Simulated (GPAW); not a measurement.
Worked example: self-consistent single point of Te4MoW3Se2S2 (P3m1, 12 atoms in the cell) in GPAW

Method: LDA (Perdew-Wang 92), GPAW PAW datasets LDA (gpaw-data 1.0.1) (plane waves; GPAW).

This input was run:

```python
from ase import Atoms
from ase.units import GPa
from gpaw import GPAW, PW

atoms = Atoms(['Te', 'Te', 'Te', 'Te', 'Mo', 'W', 'W', 'W', 'Se', 'Se', 'S', 'S'],
              cell=[[3.395600, 0.000000, 0.000000],
                    [-1.697800, 2.940676, 0.000000],
                    [0.000000, 0.000000, 38.883570]],
              scaled_positions=[[0.000000, 0.000000, 0.706130],
                                [0.333333, 0.666667, 0.421310],
                                [0.333333, 0.666667, 0.517720],
                                [0.000000, 0.000000, 0.609190],
                                [0.000000, 0.000000, 0.469520],
                                [0.000000, 0.000000, 0.093920],
                                [0.333333, 0.666667, 0.281810],
                                [0.333333, 0.666667, 0.657690],
                                [0.333333, 0.666667, 0.051290],
                                [0.333333, 0.666667, 0.136550],
                                [0.000000, 0.000000, 0.320590],
                                [0.000000, 0.000000, 0.243030]],
              pbc=True)

calc = GPAW(mode=PW(600),
            xc='LDA',
            kpts=(7, 7, 1),
            occupations={'name': 'methfessel-paxton', 'width': 0.2, 'order': 0},
            nbands=-16,
            convergence={'density': 1e-05, 'energy': 1e-05},
            symmetry={'symmorphic': False, 'tolerance': 0.0005},
            maxiter=100,
            txt='-')

atoms.calc = calc

energy = atoms.get_potential_energy()
print('Energy (eV):', round(energy, 6))
forces = atoms.get_forces()
print('Forces (eV/Ang):')
print(forces.round(5))
stress = atoms.get_stress()
print('Stress (GPa, Voigt):', (stress / GPa).round(4))
```

Log, with long lists cut:

```
Input parameters:
  convergence: {density: 1e-05,
                energy: 1e-05}
  kpts: [7 7 1]
  maxiter: 100
  mode: {ecut: 600.0,
         name: pw}
  nbands: -16
  occupations: {name: methfessel-paxton,
                order: 0,
                width: 0.2}
  symmetry: {symmorphic: False,
             tolerance: 0.0005}

species:
  Te:
    name: Tellurium
    Z: 52.0
    valence: 6
    core: 46
    charge: 0.0
    file: Te.LDA.gz

    # Using partial waves for Te as LCAO basis

  Mo:
    name: Molybdenum
    Z: 42.0
    valence: 14
    core: 28
    charge: 0.0
    file: Mo.LDA.gz

    # Using partial waves for Mo as LCAO basis

  W:
    name: Tungsten
    Z: 74.0
    valence: 14
    core: 60
    charge: 0.0
    file: W.LDA.gz

    # Using partial waves for W as LCAO basis

  Se:
    name: Selenium
    Z: 34.0
    valence: 6
    core: 28
    charge: 0.0
    file: Se.LDA.gz

    # Using partial waves for Se as LCAO basis

  S:
    name: Sulfur
    Z: 16.0
    valence: 6
    core: 10
    charge: 0.0
    file: S.LDA.gz

    # Using partial waves for S as LCAO basis

Reference energy: -2317801.631420  # eV

Spin-paired calculation

Convergence criteria:
 Maximum [total energy] change in last 3 cyles: 1e-05 eV / valence electron
 Maximum integral of absolute [dens]ity change: 1e-05 electrons / valence electron
 Maximum integral of absolute [eigenst]ate change: 4e-08 eV^2 / valence electron
 Maximum number of scf [iter]ations: 100

Symmetries present (total): 6
Symmetries with fractional translations: 0
49 k-points: 7 x 7 x 1 Monkhorst-Pack grid
8 k-points in the irreducible part of the Brillouin zone
       k-points in crystal coordinates                weights
   0:     0.00000000    0.00000000    0.00000000          1/49
   1:     0.14285714    0.00000000    0.00000000          6/49
   2:     0.28571429   -0.14285714    0.00000000          6/49
   3:     0.28571429    0.00000000    0.00000000          6/49
   4:     0.42857143   -0.14285714    0.00000000         12/49
   5:     0.42857143    0.00000000    0.00000000          6/49
   6:     0.42857143    0.28571429    0.00000000          6/49
   7:     0.42857143    0.42857143    0.00000000          6/49

Wave functions: Plane wave expansion
  Cutoff energy: 600.000 eV
  Number of coefficients (min, max): 12935, 12996
  Pulay-stress correction: 0.000000 eV/Ang^3 (de/decut=0.000000)

Occupation numbers: Methfessel-Paxton:
  width: 0.2000  # eV
  order: 0

Eigensolver

Densities:
  Coarse grid: 20*20*224 grid
  Fine grid: 40*40*448 grid
  Total Charge: 0.000000

Density mixing:
  Method: separate
  Backend: pulay
  Linear mixing parameter: 0.05
  old densities: 5
  Damping of long wavelength oscillations: 50

Hamiltonian:
  XC and Coulomb potentials evaluated on a 40*40*448 grid
  External potential:
    NoExternalPotential

Number of atoms: 12
Number of atomic orbitals: 84
Number of bands in calculation: 68
Number of valence electrons: 104
Bands to converge: occupied

Density initialized from atomic densities
  68 bands from LCAO basis set

Atomic positions and initial magnetic moments

Positions:
   0 Te     0.000000    0.000000   27.456855    ( 0.0000,  0.0000,  0.0000)
   1 Te    -0.000002    1.960452   16.382037    ( 0.0000,  0.0000,  0.0000)
   2 Te    -0.000002    1.960452   20.130802    ( 0.0000,  0.0000,  0.0000)
   3 Te     0.000000    0.000000   23.687482    ( 0.0000,  0.0000,  0.0000)
   4 Mo     0.000000    0.000000   18.256614    ( 0.0000,  0.0000,  0.0000)
   5 W      0.000000    0.000000    3.651945    ( 0.0000,  0.0000,  0.0000)
   6 W     -0.000002    1.960452   10.957779    ( 0.0000,  0.0000,  0.0000)
   7 W     -0.000002    1.960452   25.573335    ( 0.0000,  0.0000,  0.0000)
   8 Se    -0.000002    1.960452    1.994338    ( 0.0000,  0.0000,  0.0000)
   9 Se    -0.000002    1.960452    5.309551    ( 0.0000,  0.0000,  0.0000)
  10 S      0.000000    0.000000   12.465684    ( 0.0000,  0.0000,  0.0000)
  11 S      0.000000    0.000000    9.449874    ( 0.0000,  0.0000,  0.0000)

Unit cell:
           periodic     x           y           z      points  spacing
  1. axis:    yes    3.395600    0.000000    0.000000    20     0.1470
  2. axis:    yes   -1.697800    2.940676    0.000000    20     0.1470
  3. axis:    yes    0.000000    0.000000   38.883570   224     0.1736

  Lengths:   3.395600   3.395600  38.883570
  Angles:   90.000000  90.000000 119.999999

Effective grid spacing dv^(1/3) = 0.1630

     iter     time        total  log10-change:
                         energy   eigst   dens
iter:   1 --:--:--   -90.521141
iter:   2 --:--:--   -90.205756   -0.91  -1.21
iter:   3 --:--:--   -89.379023   -1.46  -1.23
iter:   4 --:--:--   -89.052377   -1.72  -1.34
iter:   5 --:--:--   -88.857509   -1.97  -1.49
iter:   6 --:--:--   -88.925520   -2.19  -1.68
iter:   7 --:--:--   -88.810573   -2.69  -1.84
iter:   8 --:--:--   -88.782361   -2.92  -2.08
iter:   9 --:--:--   -88.766672   -3.21  -2.24
iter:  10 --:--:--   -88.759222   -3.69  -2.45
iter:  11 --:--:--   -88.755466   -3.92  -2.63
iter:  12 --:--:--   -88.756594   -4.49  -2.75
iter:  13 --:--:--   -88.755872   -4.67  -2.81
iter:  14 --:--:--   -88.755963c  -4.81  -2.89
iter:  15 --:--:--   -88.755631c  -4.84  -3.00
iter:  16 --:--:--   -88.754887   -5.12  -3.11
iter:  17 --:--:--   -88.755069c  -5.33  -3.29
iter:  18 --:--:--   -88.754915c  -5.90  -3.62
iter:  19 --:--:--   -88.754778c  -6.03  -3.74
iter:  20 --:--:--   -88.754813c  -6.49  -3.93
iter:  21 --:--:--   -88.754859c  -6.48  -3.96
iter:  22 --:--:--   -88.754869c  -7.05  -4.36
iter:  23 --:--:--   -88.754857c  -7.23  -4.45
iter:  24 --:--:--   -88.754850c  -7.48c -4.70
iter:  25 --:--:--   -88.754845c  -7.72c -4.77
iter:  26 --:--:--   -88.754838c  -7.87c -4.83
iter:  27 --:--:--   -88.754838c  -8.09c -4.91
iter:  28 --:--:--   -88.754841c  -8.27c -5.13c

Converged after 28 iterations.

Dipole moment: (-16.064522, 9.274857, -0.770495) |e|*Ang

Energy contributions relative to reference atoms: (reference = -2317801.631420)

Kinetic:        +33.754960
Potential:      -44.138743
External:        +0.000000
XC:             -78.368795
Entropy (-ST):   -0.007269
Local:           +0.001371
SIC:             +0.000000
--------------------------
Free energy:    -88.758476
Extrapolated:   -88.754841

Showing only first 2 kpts
 Kpt  Band  Eigenvalues  Occupancy
  0    50      3.55022    2.00000
  0    51      3.74999    1.99852
  0    52      5.50001    0.00000
  0    53      5.50003    0.00000

  1    50      3.41984    2.00000
  1    51      3.48870    2.00000
  1    52      5.37831    0.00000
  1    53      5.54952    0.00000

Fermi level: 4.19962

Gap: 0.491 eV
Transition (v -> c):
  (s=0, k=5, n=51, [0.43, 0.00, 0.00]) -> (s=0, k=6, n=52, [0.43, 0.29, 0.00])
Direct/indirect transitions are different
Direct gap: 0.612 eV
Transition at: (s=0, k=6, n=51, [0.43, 0.29, 0.00])
Energy (eV): -88.754841

Forces in eV/Ang:
  0 Te    0.00000    0.00000   -0.83833
  1 Te    0.00000   -0.00000    0.69908
  2 Te   -0.00000    0.00000   -0.67220
  3 Te   -0.00000    0.00000    0.72563
  4 Mo    0.00000    0.00000   -0.02515
  5 W     0.00000    0.00000   -0.00011
  6 W    -0.00000   -0.00000   -0.00262
  7 W    -0.00000    0.00000    0.02073
  8 Se   -0.00000    0.00000    0.81988
  9 Se   -0.00000   -0.00000   -0.76216
 10 S    -0.00000   -0.00000   -0.63628
 11 S     0.00000    0.00000    0.67277

Stress tensor:
     0.031475     0.000000     0.000000
    -0.000000     0.031475     0.000000
     0.000000     0.000000     0.030682
Stress (GPa, Voigt): [5.0428 5.0428 4.9158 0.     0.     0.    ]
```

The run converged in 28 iterations. GPAW prints stress with tension positive.

The starting cell comes from a database of computed structures (which also holds hypothetical and non-ambient phases and stackings), without a prior relaxation at this level. Spin-orbit coupling is off. Spin polarisation is off. The cell holds a stack of four layers (WSe2, WS2, MoTe2, WTe2) with a wide vacuum gap along c, so its volume is partly empty space and the pressure of about -5 GPa isn't that of a bulk crystal. The tension along c reflects the unrelaxed atoms: the forces pull the outer atoms of each layer towards its metal plane. The log's line on a gap gives a spacing of levels on this mesh, which the program prints for metals too.

Cost on one core of a shared machine: roughly 4 min.
